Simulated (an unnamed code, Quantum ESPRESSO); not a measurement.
An unnamed-code input for a self-consistent single point of GaP (F-43m, 2 atoms in the cell) (DFT, PBEsol, plane waves, PAW files made with PBE):

Unnamed-code input:
```yaml
crystal:
  lattice:
    - [0.00000000, 2.77978100, 2.77978100]
    - [2.77978100, 0.00000000, 2.77978100]
    - [2.77978100, 2.77978100, 0.00000000]
  atoms:
    - { symbol: Ga, position_ang: [0.00000000, 0.00000000, 0.00000000] }
    - { symbol: P, position_ang: [1.38989050, 1.38989050, 1.38989050] }
kpoints:
  mp_grid:
    grid: [5, 5, 5]
hamiltonian:
  xc: pbesol
  pseudopotentials:
    paw: { folder: ./paw }
    kind: paw
scf:
  occupations:
    method: fixed
output:
  forces: true
  eigenvalues: true
  stress: true
```

Problem. Translate this input to Quantum ESPRESSO.

Solution. This is the input that was run; spellings and numerical settings could be chosen otherwise.

```fortran
&CONTROL
  calculation = 'scf'
  prefix = 'pwscf'
  outdir = './tmp/'
  pseudo_dir = './'
  verbosity = 'high'
  tprnfor = .true.
  tstress = .true.
/
&SYSTEM
  ibrav = 0
  nat = 2
  ntyp = 2
  ecutwfc = 50
  ecutrho = 250
  occupations = 'fixed'
  nbnd = 16
/
&ELECTRONS
  conv_thr = 1.0e-11
  mixing_beta = 0.7
/
ATOMIC_SPECIES
Ga    69.7230  ga_pbesol_v1.4.uspp.F.UPF
P     30.9738  p_pbesol_v1.5.uspp.F.UPF
ATOMIC_POSITIONS {crystal}
Ga    0.000000000    0.000000000    0.000000000
P     0.250000000    0.250000000    0.250000000
K_POINTS {automatic}
5 5 5  0 0 0
CELL_PARAMETERS {angstrom}
   0.000000000     2.779781000     2.779781000
   2.779781000     0.000000000     2.779781000
   2.779781000     2.779781000     0.000000000
```

Basis settings and potentials, where a program has them, do not carry over. This input uses DFT, PBEsol, plane waves, GBRV 1.5 ultrasoft (PBESOL) pseudopotentials. Both were run: pressure -4.78 GPa in the unnamed code and -4.89 in Quantum ESPRESSO; gap on the mesh 1.260 eV in the unnamed code and 1.257 in Quantum ESPRESSO. The unnamed code's pressure is the one without its finite-basis correction.

On Quantum ESPRESSO: the starting cell comes from a database of computed structures (which also holds hypothetical and non-ambient phases and stackings), without a prior relaxation at this level. Its lattice was rescaled by a random factor within 2.5 % of one. With a pressure of about -5 GPa the cell is away from its equilibrium volume at this level.

On the unnamed code: the starting cell comes from a database of computed structures (which also holds hypothetical and non-ambient phases and stackings), without a prior relaxation at this level. Its lattice was rescaled by a random factor within 2.5 % of one. With a pressure of about -5 GPa the cell is away from its equilibrium volume at this level.
